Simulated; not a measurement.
```
CELL_PARAMETERS angstrom
     -0.00099    -6.03315    -0.00193
     11.85855     0.00100    -2.90610
      0.00335     0.00185     5.76732
ATOMIC_POSITIONS crystal
  Al 0.00153 0.08745 0.79363
  Ga 0.49785 0.08744 0.79076
  Al 0.24952 0.59151 0.79536
  Ga 0.75001 0.58927 0.79617
  Al 0.00255 0.90694 0.20469
  Al 0.49743 0.90858 0.20319
  Ga 0.24964 0.41264 0.20612
  Al 0.74967 0.41147 0.20663
  Al 0.00214 0.65962 0.31825
  Ga 0.49909 0.65996 0.31259
  Ga 0.24928 0.15654 0.31443
  Ga 0.75135 0.15534 0.31459
  Ga 0.99909 0.34254 0.68910
  Al 0.50109 0.34351 0.68338
  Al 0.24777 0.84079 0.68105
  Ga 0.75102 0.84175 0.69167
  O  0.99975 0.16030 0.09957
  O  0.50068 0.16157 0.10815
  O  0.24150 0.65790 0.10517
  O  0.75896 0.66773 0.11272
  O  0.01010 0.84006 0.89498
  O  0.48948 0.83979 0.89373
  O  0.25917 0.33608 0.88874
  O  0.74094 0.34361 0.89687
  O  0.99815 0.17060 0.57094
  O  0.50291 0.17744 0.56834
  O  0.24302 0.67476 0.57268
  O  0.75761 0.67477 0.56190
  O  0.01115 0.82424 0.42802
  O  0.48917 0.82935 0.43380
  O  0.25584 0.32719 0.43958
  O  0.74430 0.33058 0.43399
  O  0.99065 0.49836 0.25669
  O  0.50884 0.49657 0.25978
  O  0.24966 0.99030 0.25477
  O  0.75044 0.98619 0.25029
  O  0.00906 0.50628 0.74256
  O  0.49044 0.50472 0.74479
  O  0.24114 0.00138 0.73956
  O  0.75804 0.00488 0.74075
```

The mixing enthalpy is taken against the end members in the beta-gallia type (which need not be the stable form of Al2O3), relaxed in the same cell and mesh.

Method: PBE (plane waves to 420 eV, PAW). Scalar-relativistic, without spin–orbit coupling; PBE gaps are too small against experiment. Its k-point mesh 4×2×4, Fermi–Dirac width 0.01 eV.

### Question
Give the composition and order of this alloy cell, and its volume, bond lengths, mixing enthalpy and gap.

### Answer
A 40-atom cell of (Ga,Al)2O3 started in the beta-gallia structure, site fractions Ga 0.500, Al 0.500, short-range order -0.19 in the first shell of the mixed sites (0 is random, a negative value favours unlike neighbours), space group P1 at the end.
The volume per atom is 10.32 Å³, the Ga–O bonds is 1.976 Å on average, from 1.839 to 2.161 (42) and the Al–O bonds comes out as 1.868 Å on average, from 1.766 to 2.041 (38). The mixing enthalpy per site of the mixed sublattice comes out as 26 meV and the departure of the mean lattice parameter from Vegard's line is under 0.15 %, inside the noise of the relaxations. The PBE gap over the mesh and listed points off it is 3.03 eV.
